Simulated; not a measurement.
NiPbO3: response to strain and stress

The parent structure is NiPbO3 (space group R3c, No. 161; computed in a non-magnetic state; a cell from a computed database, its experimental status unchecked).

```
CELL_PARAMETERS angstrom
      2.69492     1.55591     4.33369
     -2.69492     1.55591     4.33369
      0.00000    -3.11183     4.33369
ATOMIC_POSITIONS crystal
  Ni 0.00064 0.00064 0.00064
  Ni 0.50064 0.50064 0.50064
  Pb 0.76343 0.76343 0.76343
  Pb 0.26343 0.26343 0.26343
  O  0.83004 0.66858 0.23637
  O  0.23637 0.83004 0.66858
  O  0.66858 0.23637 0.83004
  O  0.73637 0.16858 0.33004
  O  0.16858 0.33004 0.73637
  O  0.33004 0.73637 0.16858
```

Cartesian axes are those of the cell as printed.

Strains are applied to the cell and any free atomic positions relax; under biaxial strain the out-of-plane vector relaxes too; under stress the whole cell relaxes.

The values are results of PBEsol (PAW, no SOC), not measurements.

Candidates:
(a) uniaxial stress, 8 GPa tension along x
(b) biaxial strain +2.93 %, plane normal [001], relaxed out of plane
(c) isotropic strain +1.01 %
(d) isotropic strain +1.35 %

Notes on the quantities. energy relative to the base: free energy F.

### Question
Order them by energy relative to the base, highest first.

### Answer
(b) biaxial strain +2.93 %, plane normal [001], relaxed out of plane (+17 meV/atom), (a) uniaxial stress, 8 GPa tension along x (+12 meV/atom), (d) isotropic strain +1.35 % (+8.2 meV/atom), (c) isotropic strain +1.01 % (+4.7 meV/atom)

Without a gap, meshes like the base's 11×11×11 leave anisotropic stresses uncertain by several tenths of a GPa, and small strain energies with them. Stability under load was not tested beyond the relaxation. The base was started with parallel moments on its two Ni atoms, which vanished during the relaxation. No Hubbard U is applied and the magnetic state is the run's own (non-magnetic); the antiferromagnetic order that many such compounds have was not tried, so this need not be the ground state, and the cell, gaps, moments and strain energies can be off. All final runs are without spin polarisation.
